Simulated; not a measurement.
Starting geometry of a relaxation of a model of amorphous Ti20O45P2, as a machine-learned potential (CHGNet) left it. It is a model cell: composition and starting density were chosen by hand, and all elements were melted together.

```xyz
67
Lattice="9.4237 0.0000 0.0000 0.0000 9.4237 0.0000 0.0000 0.0000 9.4237" Properties=species:S:1:pos:R:3 pbc="T T T"
Ti     5.4811     3.2499     5.8176
Ti     2.2646     1.7369     0.5701
Ti     2.5176     3.9310     5.1597
Ti     0.4898     6.0198     6.4300
Ti     8.7572     1.8490     9.3159
Ti     6.3231     8.2526     2.9861
Ti     3.0196     7.4396     5.4006
Ti     8.7314     3.1023     4.3962
Ti     1.6516     0.6586     6.4809
Ti     4.6339     0.9789     8.5229
Ti     7.5222     0.9382     6.5759
Ti     2.8665     9.3011     2.9954
Ti     7.2920     8.1004     9.1133
Ti     2.5256     5.8515     2.1076
Ti     4.1381     3.1367     2.3561
Ti     0.5648     5.7796     9.4078
Ti     7.0896     4.6559     8.0453
Ti     1.8196     8.3543     8.8638
Ti     3.5158     4.2581     8.4832
Ti     6.5530     6.9645     5.8962
O      2.8382     4.3362     3.3663
O      3.2597     9.3484     7.7994
O      5.6614     9.0708     9.0466
O      3.0737     2.5153     8.4135
O      0.7815     2.8286     0.5671
O      0.4493     4.1062     5.3853
O      2.1279     5.7971     5.4211
O      0.8529     8.8406     3.1463
O      8.0633     4.1975     3.0621
O      3.9000     4.1497     6.4416
O      5.5504     1.7693     7.0368
O      6.7800     8.8421     5.9980
O      4.6146     7.1429     6.0714
O      2.4095     9.3096     1.0168
O      5.7891     4.1046     2.0943
O      1.5521     7.7392     6.8745
O      7.9405     0.3173     8.3047
O      2.7057     1.7609     2.5856
O      2.1760     2.2331     5.8346
O      8.9660     5.2547     7.8654
O      4.3919     1.8913     0.8448
O      7.7901     9.3401     3.4635
O      2.6679     9.2586     4.9756
O      7.2638     2.4257     5.2322
O      5.3879     4.4171     8.6129
O      6.8480     6.7695     7.9586
O      8.5266     6.7294     5.6501
O      7.8970     2.8682     7.9877
O      8.9075     0.3844     1.2656
O      1.9158     5.1394     8.1607
O      9.3058     0.8384     6.0052
O      6.3019     6.8300     4.0587
O      2.4033     6.8683     0.4082
O      7.5000     2.5229     1.2204
O      6.9315     7.6216     1.4120
O      4.6542     2.8846     4.2573
O      2.9427     7.2104     3.3491
O      0.0156     1.7793     3.3341
O      4.7040     9.1300     2.9274
O      3.3655     4.4106     1.0207
O      7.7703     4.9608     0.6496
O      6.5373     4.8226     6.2045
O      1.0686     0.8062     8.4791
O      0.7935     5.5523     1.8419
O      0.0204     7.5406     9.1530
P      9.1224     0.3396     2.7881
P      7.2773     3.9647     1.7284
```

Computed with PBE, scalar-relativistic without spin-orbit coupling (plane waves to 420 eV, PAW). Sampling: the zone centre alone; Fermi-Dirac width 0.02 eV; no spin polarisation. The cell may change its shape at fixed volume.

Cut-offs for bonds: Ti-Ti 3.12 Å, Ti-O 2.48 Å, Ti-P 2.74 Å, O-O 1.58 Å, O-P 2.08 Å, P-P 2.50 Å. Two cations that share two anions don't count as bonded, nor two that share one unless they lie closer than Ti-Ti 3.04 Å, Ti-P 2.66 Å, P-P 2.29 Å.

What does the relaxation do?

The energy falls by 6 meV/atom in 19 steps, and the largest force component goes from 0.57 to 0.021 eV/Å. The calculation finished and met its thresholds. Stress components of up to 0.4 GPa stay. Mean coordination at one set of cut-offs (metal atoms count anions alone where O, N, F or Cl are present): Ti 5.45 to 5.30, O 2.60 to 2.53, P 4.00 to 4.00.

Which 6 atoms move most, and how (Å, apart from the cell's own change and a common shift)?


```tsv
atom	dx	dy	dz
O56	0.25	-0.14	-0.09
Ti11	0.09	-0.19	-0.17
O51	0.07	-0.21	-0.01
O48	0.00	0.16	0.13
O32	-0.07	-0.11	-0.12
O39	-0.09	-0.01	-0.15
```
